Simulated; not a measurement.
Zincblende BN under load (the strain lowers its space group to R3m), r2SCAN, rigid bands run with an electronic-structure code. Condition of this run: biaxial stress in (111) of 27 GPa (compression positive) (the target of the relaxation). Band gap 4.97 eV, N_c = 2.01e19 cm⁻³ and N_v = 4.59e19 cm⁻³ at 300 K, conductivity masses of 0.376 mₑ (electrons) and 0.636 mₑ (holes). Take k_BT = 0.02585 eV.

### Question
Find the intrinsic carrier density and the intrinsic Fermi level.

### Answer
n_i = √(N_c N_v) exp(−E_g/2k_BT) = 5.4e-23 cm⁻³. The level lies (k_BT/2) ln(N_v/N_c) = 11 meV from mid-gap (positive towards the conduction band). Each 0.1 eV added to the gap lowers n_i by a factor of 6.9.

### Question
What thermal injection velocity √(2k_BT/πm) limits a ballistic channel?

### Answer
8.77e6 cm/s for electrons and 6.75e6 cm/s for holes, a ratio of √(m_h/m_e) = 1.30, for dilute carriers.

### Question
A film of it is 8 nm thick. Estimate the confinement energies in an infinite well.

### Answer
ħ²π²/(2m t²) = 0.376 eV·nm²/(m/mₑ × t²) gives 15.6 meV for electrons and 9.24 meV for holes, so the gap would widen to about 4.99 eV. Finite barriers and nonparabolic bands lower this, and with several valleys or bands the heaviest mass along the normal sets the lowest level, not this average.

Rigid bands with the computed gap; masses take one relaxation time for all states. Spin-orbit coupling is left out. Geometry: cell and atoms relaxed with PBEsol.
